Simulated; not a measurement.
This input is the reference run, Rb in the bcc (W type) structure (space group Im-3m, No. 229), computed with an electronic-structure code, PBE, PAW, cutoff 420 eV, no spin-orbit coupling, earlier PAW set:

Input:
```yaml
crystal:
  lattice:
    - [-2.8355242205, 2.8355242205, 2.8355242205]
    - [2.8355242205, -2.8355242205, 2.8355242205]
    - [2.8355242205, 2.8355242205, -2.8355242205]
  atoms:
    - { symbol: Rb, position: [0, 0, 0] }
basis: { ecutwfc: 420, ecutrho_ratio: 4, xc_grid: 2, fft_grid_basis: typed }
kpoints: { mp_grid: { grid: [12, 12, 12] } }
hamiltonian:
  xc: pbe
  dispersion: none
  pseudopotentials: { paw: { folder: ./paw }, kind: paw }
scf: { occupations: { method: fermi_dirac, width: 0.05 }, convergence: { dr2_threshold: 0.0000000001 } }
output: { forces: true, stress: true }
checkpoint: { write: state.ck, write_every: 1000 }
```

### Question
Write the input for this change: a free-standing slab of 7 layers (7 atoms, 1 a layer) is cut normal to [110], with 15 Å of vacuum and the in-plane cell held at bulk; forces were under the threshold from the start, so the atoms kept their bulk positions.

### Answer
Input:
```yaml
crystal:
  lattice:
    - [4.911272016, 0, 0]
    - [-1.637090672, 4.6303916624, 0]
    - [0, 0, 39.0602208544]
  atoms:
    - { symbol: Rb, position: [0.25, 0.25, 0.1920112031] }
    - { symbol: Rb, position: [0.75, 0.75, 0.2946741354] }
    - { symbol: Rb, position: [1.25, 1.25, 0.3973370677] }
    - { symbol: Rb, position: [1.75, 1.75, 0.5] }
    - { symbol: Rb, position: [2.25, 2.25, 0.6026629323] }
    - { symbol: Rb, position: [2.75, 2.75, 0.7053258646] }
    - { symbol: Rb, position: [3.25, 3.25, 0.8079887969] }
basis: { ecutwfc: 420, ecutrho_ratio: 4, xc_grid: 2, fft_grid_basis: typed }
kpoints: { mp_grid: { grid: [10, 10, 1] } }
hamiltonian:
  xc: pbe
  dispersion: none
  pseudopotentials: { paw: { folder: ./paw }, kind: paw }
scf: { occupations: { method: fermi_dirac, width: 0.05 }, convergence: { dr2_threshold: 0.0000000007 } }
relax: { f_tol: 0.01, max_steps: 50 }
output: { forces: true, stress: true }
checkpoint: { write: state.ck, write_every: 1000 }
```
This is the input that was run; other choices of cell and start would serve too.

Whether these cells are dynamically stable was not tested. The final runs are not spin-polarised.
